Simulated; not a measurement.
Base system: NaI in the rock salt structure (space group Fm-3m, No. 225; a = 6.528 Å). Axes: x, y, z lie along the cube axes.

Method: plane-wave PAW DFT at the PBE level (unnamed code 420 eV), spin-orbit coupling left out.

It is then changed as follows: the cell is stretched by 2.00 % along z with no lateral relaxation; the atoms relax in the strained cell.

Question: Predict the stress tensor and what it implies for the stiffness.

Answer: Stress of the strained cell less that of the base (GPa, compression positive):
```
  -0.15    0.00    0.00
   0.00   -0.15    0.00
   0.00    0.00   -0.52
```

Then −Δσ_ii/ε with ε = 0.0200 gives secant stiffness values (nonlinear terms included at this strain): C33 ≈ 26 GPa.

Stability against distortions was not tested.
